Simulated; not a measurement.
Step 1 of the relaxation of Te on the P site in zinc-blende GaP, charge +1: positions (Å) and forces (eV/Å). Level of theory: PBE, PAW (plane waves to 420 eV). 2×2×2 shifted k-points, no spin polarisation. The relaxation began from host sites, with small random moves. Other starts of this defect can end lower.

```
64
Lattice="11.0145 0.0000 0.0000 0.0000 0.0000 -11.0145 0.0000 11.0145 0.0000" Properties=species:S:1:pos:R:3:forces:R:3 pbc="T T T"
Ga     0.0068     0.0053     0.0025   -0.1117    0.0671   -0.1807
Ga     0.0395     2.7435    -2.7977   -2.9025   -1.8028   -1.8313
Ga     2.7500     2.7694     0.0578    2.3328   -2.1199    1.4402
Ga     2.7522    -0.0088    -2.7551   -0.0725   -0.2283    0.0051
Te     1.3529     4.0792    -1.3567    0.6080    1.0980   -0.3250
P      1.3607     1.3741    -4.0727    0.5533   -0.1282   -0.8092
P      4.0994     1.3258    -1.3831    0.1583    0.7369    0.1824
P      4.1669     4.1529    -4.0884   -0.3103   -0.5095   -0.5564
Ga     0.0381     5.5323     0.0390   -2.2870    1.4738    1.8071
Ga    -0.0005     8.2600    -2.7447   -0.2656    0.2025    0.2489
Ga     2.7528     8.2526     0.0033    0.1921    0.1432   -0.2266
Ga     2.7975     5.5059    -2.7945    1.0201    1.8296   -1.0431
P      1.3834     9.6373    -1.3830   -0.0063   -0.0415    0.1037
P      1.3276     6.9175    -4.1229    0.5419   -0.5130   -0.0412
P      4.1882     6.8705    -1.3678   -0.7736    0.0682   -0.0356
P      4.1316     9.6466    -4.1294   -0.0845   -0.1220   -0.0407
Ga    -0.0011    -0.0037    -5.4992   -0.1334    0.0245    0.0221
Ga     0.0028     2.7519    -8.2525   -0.2766    0.1459    0.0483
Ga     2.7603     2.7526    -5.5132   -0.0357    0.0675    0.2881
Ga     2.7505     0.0077    -8.2642   -0.0129   -0.0572   -0.0579
P      1.3683     4.1315    -6.8814    0.1384    0.0090   -0.0101
P      1.3744     1.4358    -9.6484   -0.1805   -0.6116    0.2164
P      4.1219     1.3759    -6.8813    0.0701   -0.0126    0.0205
P      4.1681     4.0860    -9.6233   -0.4434    0.7666   -0.2300
Ga     0.0027     5.5003    -5.5123    0.0178    0.2800   -0.2095
Ga    -0.0065     8.2621    -8.2670   -0.2957    0.1904    0.2818
Ga     2.7583     8.2547    -5.5119   -0.0111    0.0966    0.0924
Ga     2.7467     5.5024    -8.2639    0.0160    0.0639   -0.0632
P      1.3722     9.6321    -6.8788    0.0564    0.1094   -0.0922
P      1.3437     6.9338    -9.6436    0.6822   -0.5480    0.1640
P      4.1234     6.8810    -6.8795    0.0130   -0.0727   -0.0828
P      4.1335     9.6293    -9.6390   -0.0825    0.0389    0.0651
Ga     5.5046    -0.0064    -0.0058    0.0855   -0.0282    0.1528
Ga     5.5117     2.7542    -2.7458    0.0767   -0.2659    0.2237
Ga     8.2622     2.7585    -0.0074   -0.2014   -0.2226   -0.1839
Ga     8.2569    -0.0019    -2.7615   -0.1941   -0.2166   -0.2023
P      6.8878     4.1386    -1.3777   -0.0549   -0.1156    0.0688
P      6.8847     1.3750    -4.1392   -0.0488    0.0901    0.0970
P      9.6003     1.3611    -1.4210    0.5846    0.3775    0.3837
P      9.6425     4.1540    -4.1854    0.0292   -0.2261    0.6831
Ga     5.5095     5.5142     0.0053    0.2501   -0.2657    0.0977
Ga     5.5087     8.2697    -2.7552    0.1395   -0.0060   -0.1696
Ga     8.2643     8.2666    -0.0061   -0.1014    0.0353    0.1865
Ga     8.2594     5.5057    -2.7449    0.1775    0.1305   -0.0232
P      6.8804     9.6307    -1.3811    0.0782    0.0843    0.0010
P      6.8918     6.8887    -4.1314   -0.0605   -0.0207    0.0009
P      9.6588     6.8848    -1.3207   -0.0325   -0.1942   -0.5741
P      9.6344     9.6302    -4.1268    0.0020   -0.0137   -0.0206
Ga     5.5068     0.0039    -5.4992    0.0251   -0.0368   -0.1360
Ga     5.4983     2.7528    -8.2609    0.3890   -0.3712    0.2605
Ga     8.2594     2.7463    -5.5123   -0.0771   -0.0031   -0.0959
Ga     8.2567    -0.0078    -8.2594    0.0971    0.0451   -0.0114
P      6.8853     4.1346    -6.8920   -0.1004   -0.0272    0.0764
P      6.8925     1.3740    -9.6389   -0.1353    0.0163   -0.0501
P      9.6398     1.3838    -6.8788    0.0395   -0.1850   -0.0465
P      9.5832     4.1067    -9.6299    0.8075    0.2255   -0.0932
Ga     5.4985     5.5055    -5.5066    0.2458    0.1616   -0.0452
Ga     5.5128     8.2561    -8.2557   -0.0257   -0.0074   -0.0491
Ga     8.2579     8.2624    -5.5156    0.0037    0.0189    0.0040
Ga     8.2660     5.5136    -8.2648   -0.1785    0.0811    0.0606
P      6.8781     9.6396    -6.8905    0.0050   -0.0014    0.1073
P      6.8850     6.8786    -9.6448    0.0141    0.1095    0.0991
P      9.6339     6.8794    -6.8908    0.1058    0.0392    0.0066
P      9.6450     9.6348    -9.6421   -0.0597    0.1478    0.0404
```

The cell's energy here lies 1.80 eV above the relaxed end, reached after 4 steps.
